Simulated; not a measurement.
Consider the energy of one form of BN over another. The value is E(A) − E(B), in meV per atom.

A: BN (R3m), 2 atoms in the cell; this is a cell whose start was taken from, or built on, an entry of a structure database, and that this text hasn't matched to a measured one, k-point mesh 16×16×16 on the run's own vectors.
```xyz
2
Lattice="-1.2528 2.1699 0.0000 -2.5055 0.0000 0.0000 -1.2528 0.7233 3.2949" Properties=species:S:1:pos:R:3 pbc="T T T"
B     -1.2528     0.7233     3.2918
N     -3.7583     2.1699     3.2890
```

B: BN (P6₃/mmc), 4 atoms in the cell, k-point mesh 18×18×6 on the run's own vectors.
```
CELL_PARAMETERS angstrom
      2.50579     0.00000     0.00000
     -1.25289     2.17007     0.00000
      0.00000     0.00000     6.62371
ATOMIC_POSITIONS crystal
  B  0.33333 0.66667 0.25000
  B  0.66667 0.33333 0.75000
  N  0.33333 0.66667 0.75000
  N  0.66667 0.33333 0.25000
```

Computed with an electronic-structure code (plane waves, PAW), its PAW set soft_1, cutoff 420 eV, 500 eV for r2SCAN. The structures are at rest with PBE+D3(BJ); other levels are single points on them. HSE06 runs on coarser k-point meshes, mended by the PBE difference between the two meshes. Neutral cells; Fermi-Dirac smearing of at most 0.05 eV in the solids, energies taken to zero width. The lattices are those relaxed with PBE+D3(BJ), so at other levels the solids can be strained, which adds to the spread. A dispersion term (D3(BJ), or D4 for r2SCAN) was computed beside these levels and is taken off wherever the name lacks it. No zero-point or thermal terms.

Q: Estimate the value that PBE+D3(BJ) returns for this input.

A: 0 meV/atom for A less B, too close to call.

Q: How does the value move with the functional?

A: 
| Level | value (meV/atom) | less PBE+D3(BJ) |
|---|---|---|
| PBE | 1 | 1 |
| r2SCAN+D4 | 0 | 0 |
| HSE06 | 1 | 1 |

The levels shown span only 1 meV/atom, too little to tell them apart.

The program is a code for electronic structure.
